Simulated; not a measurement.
End structure of N on the 1x1 (111) surface of fcc Ni, ferromagnetic, one in a 1x1 cell, started at the site 'hollow Ni-Ni-Ni over Ni at depth 2.0 Å':

```xyz
5
Lattice="2.4886 0.0000 0.0000 -1.2443 2.1552 0.0000 0.0000 0.0000 25.5000" Properties=species:S:1:pos:R:3 pbc="T T T"
Ni     0.0000     1.4368     9.7295
Ni     1.2443     0.7184    11.7361
Ni     0.0000     0.0000    13.7612
Ni     0.0000     1.4368    15.9077
N      1.2443     2.1552    17.0157
```

Slab: 5 atoms, 6.0 Å thick at the start under the adsorbate (thin: gaps and levels are the slab's own); k 14x14x1, smearing 0.1 eV, dipole-corrected; 2 atoms held, the rest relaxed; start symmetry kept, larger cells not searched; spin-polarised, no spin-orbit, no U, no dispersion correction. At the end it is bonded to 3 Ni. In PBE this state lies 0.07 eV over the lowest of the starts that converged ('bridge Ni-Ni (span 2.5 Å)').

A negative adsorption energy means that the adsorbate is more stable on the surface than in its reference.

Predict the work function of the top face from PBE.

7.44 eV

What adsorption energy against ½ N2(g) does PBE give?

1.52 eV

Estimate the change of the work function that PBE returns for this input.

2.36 eV

Predict the change of the step from the bottom to the top vacuum level, against the clean slab from PBE.

2.37 eV
